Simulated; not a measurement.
## H on the 1x1 (100) surface of rock-salt MgO (cut with top plane Mg + O), one in a 2x2 cell, started at the site 'bridge Mg-O (span 2.1 Å)'

These are PBE (plane waves to 420 eV, PAW) values and carry that method's errors.

Model: 33-atom slab, 6.4 Å thick at the start under the adsorbate (thin: gaps and levels are the slab's own), 3x3x1 mesh, Fermi-Dirac 0.01 eV, dipole correction, 16 atoms held, the rest relaxed; symmetry of the start imposed; spin-polarised, ending with about 1.0 μB a cell; orders that need a larger cell were not tried, no spin-orbit, no U, no dispersion correction. At the end it has formed no normal bond: the nearest atom is O at 1.80 Å, far longer than an O-H bond, with Mg at 2.17 Å, and the unpaired electron remains. In PBE this state lies 0.29 eV over the lowest of the starts that converged ('top O').

```json
{
 "adsorption energy against ½ H2(g)": "2.11 eV",
 "change_of_the_step_from_the_bottom_to_the_top_vacuum_level_against_the_clean_slab": "0.74 eV",
 "energy_released_by_relaxation": "0.24 eV",
 "height of the binding atom over the mean of the host atoms within 0.3 Å of the top one": "1.653 Å",
 "magnetic_moment_of_the_cell": "1.00 μB",
 "nearest_host_atoms_of_the_binding_atom": "O at 1.80 Å, Mg at 2.17 Å, Mg at 2.81 Å",
 "largest_move_of_a_host_atom": "0.05 Å",
 "cost": "about 7 core-minutes (a rough figure)"
}
```

A negative adsorption energy means that the adsorbate is more stable on the surface than in its reference.
